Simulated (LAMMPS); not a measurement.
Amorphous carbon quenched from the melt at fixed density: 216 atoms, cooled from 5500 K to 300 K at 5e13 K/s, one quench per density, so small differences between rows can be scatter between quenches.

Method: classical MD, pair style rebo, file CH.rebo (LAMMPS).

```
density (g/cm³)       coordination number  first peak of g(r)                                                              most common C-C-C angle  energy above diamond
---------------  ------------------------  ------------------  -----------------------------------------------------------------------------------  --------------------
1.8              3.06 (counted to 1.86 Å)  1.46 Å, height 8.9  at the 3° bin centred on 115.5°, after smoothing over three bins (mean of all 118°)         0.399 eV/atom
2                3.04 (counted to 1.90 Å)  1.46 Å, height 7.9  at the 3° bin centred on 115.5°, after smoothing over three bins (mean of all 118°)         0.455 eV/atom
2.2              3.12 (counted to 1.90 Å)  1.45 Å, height 6.9  at the 3° bin centred on 115.5°, after smoothing over three bins (mean of all 117°)         0.376 eV/atom
2.4              3.11 (counted to 1.86 Å)  1.45 Å, height 6.7  at the 3° bin centred on 115.5°, after smoothing over three bins (mean of all 117°)         0.381 eV/atom
2.6              3.16 (counted to 1.86 Å)  1.43 Å, height 5.5  at the 3° bin centred on 115.5°, after smoothing over three bins (mean of all 116°)         0.400 eV/atom
```

Caution: at ambient pressure real carbon sublimes instead of melting; its liquid exists only under pressure. Here the density is held fixed, which leaves the quenched solids under a tension of 5 to 8 GPa at 300 K.
